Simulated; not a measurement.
The parent structure is KTaO₃ in the cubic perovskite structure (space group Pm-3m, No. 221; a = 3.9853 Å). Axes: x, y, z lie along the cube axes.

Level of theory: Kohn–Sham DFT with the PBEsol functional, run with PAW and 420 eV plane waves, no spin-orbit coupling.

Strains are applied to the cell, with all other cell strains held at zero, and any free atomic positions relax.

One change was made to it. Results:

The energy grows by 11 meV/atom; the band gap stays 2.14 eV; the pressure (mean of the normal stresses, compression positive) goes from zero to 5.45 GPa.

Task: Which of these changes matches the shifts?
(A) uniaxial strain ε_zz = −2.40 %
(B) uniaxial strain ε_zz = −1.20 %
(C) uniaxial strain ε_zz = −3.00 %
(D) uniaxial strain ε_zz = −0.60 %
(E) uniaxial strain ε_zz = −1.80 %

Result: A, uniaxial strain ε_zz = −2.40 %. For comparison, the energy relative to the base in the other runs: uniaxial strain ε_zz = −1.20 % gives +2.7 meV/atom; uniaxial strain ε_zz = −0.60 % gives +0.7 meV/atom; uniaxial strain ε_zz = −1.80 % gives +6.2 meV/atom; uniaxial strain ε_zz = −3.00 % gives +18 meV/atom.

With Ta present, leaving out spin-orbit coupling can change the band edges. Gaps are Kohn–Sham eigenvalue differences; semilocal functionals usually give less than the measured gap. Whether these cells are dynamically stable was not tested.
